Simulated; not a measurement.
# LaF$_{3}$ (space group P6_3/mmc, No. 194)

```yaml
crystal:
  lattice:
    - [4.12925, 0.00000, 0.00000]
    - [-2.06463, 3.57604, 0.00000]
    - [0.00000, 0.00000, 7.28694]
  atoms:
    - { symbol: La, position: [0.66667, 0.33333, 0.75000] }
    - { symbol: La, position: [0.33333, 0.66667, 0.25000] }
    - { symbol: F, position: [0.33333, 0.66667, 0.92012] }
    - { symbol: F, position: [0.66667, 0.33333, 0.07988] }
    - { symbol: F, position: [0.66667, 0.33333, 0.42012] }
    - { symbol: F, position: [0.33333, 0.66667, 0.57988] }
    - { symbol: F, position: [0.00000, 0.00000, 0.25000] }
    - { symbol: F, position: [0.00000, 0.00000, 0.75000] }
```

Method: PBEsol (PAW, no SOC). Settings: 9×9×5 k-points, 0.05 eV Fermi–Dirac smearing.

```yaml
volume_per_atom: 13.45 Å³
density: 6.05 g/cm³
band_gap: "6.03 eV (uncertain: the edges found on the path are not clean extrema)"
total_energy: -2142.701 eV/atom (σ→0; compares only within this code and set-up)
```

This is an idealised high-symmetry cell, relaxed within its symmetry; LaF$_{3}$ normally takes the trigonal tysonite structure (P-3c1). No phonon test of stability was made.
